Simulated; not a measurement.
The parent structure is ScF3 in the ReO3 type structure (space group Pm-3m, No. 221; a = 4.020 Å). Axes: x, y, z lie along the cube axes.

The change: the symmetric strain tensor [-0.0016 -0.0007 0.0011; -0.0007 0.0143 -0.0027; 0.0011 -0.0027 0.0085], atoms relaxed at fixed cell.

Levels (PAW): PBEsol (420 eV, no spin-orbit coupling); r2SCAN (500 eV, spin-orbit coupling left out); HSE06 (420 eV, no spin-orbit coupling).

At the geometry relaxed with PBEsol, these levels gave the following band gaps, in shuffled order: (a) 6.11 eV, (b) 6.86 eV, (c) 8.67 eV.

Match each gap to its level.

(a) PBEsol; (b) r2SCAN; (c) HSE06.

Single points use the geometry relaxed with PBEsol. HSE06 was sampled on its mesh, a few special points and the semilocal edge points, so its gap is an upper bound. No phonon test of stability was made. The base started in R32 and relaxed to Pm-3m at this level. All final runs are without spin polarisation.
